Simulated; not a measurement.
Start from SnSe in the GeS type structure (space group Pnma, No. 62; a = 11.230 Å, b = 4.112 Å, c = 4.237 Å).

The values are results of PBEsol-D3(BJ), without spin-orbit coupling, not measurements.

For the base:

The shortest interatomic distance is 2.731 Å and the band gap comes out as 0.21 eV. The density is 6.71 g/cm³, the smallest direct gap is 0.52 eV and the width of the top valence band is 1.88 eV.

Perturbation: Ge takes the place of Sn on all its sites; the structure is relaxed again.

Tabulated Pauling electronegativity and covalent radius: Sn 1.96, 1.39 Å; Ge 2.01, 1.20 Å.

Question: What happens to the shortest interatomic distance?

Answer: The shortest interatomic distance shrinks by 0.1714 Å (2.731 Å → 2.559 Å).

Question: How does this affect the band gap?

Answer: The band gap drops by 0.10 eV, from 0.21 eV to 0.11 eV.

Question: How does this affect the density?

Answer: The density drops by 0.67 g/cm³, from 6.71 g/cm³ to 6.04 g/cm³.

Question: What happens to the smallest direct gap?

Answer: The smallest direct gap increases by 0.09 eV (0.52 eV → 0.61 eV).

Question: What does the calculation give for the width of the top valence band after the change?

Answer: The width of the top valence band increases by 0.09 eV to 1.97 eV.

Stability against distortions was not tested. The program warned that a D3 coordination switch lies within reach, so dispersion energies are less smooth here. The gaps are read at coarsely spaced k-points, which can shift them by about as much as the changes given here. Both gaps are also too small with this functional, and in measurements GeSe has the larger gap of the two, not the smaller.
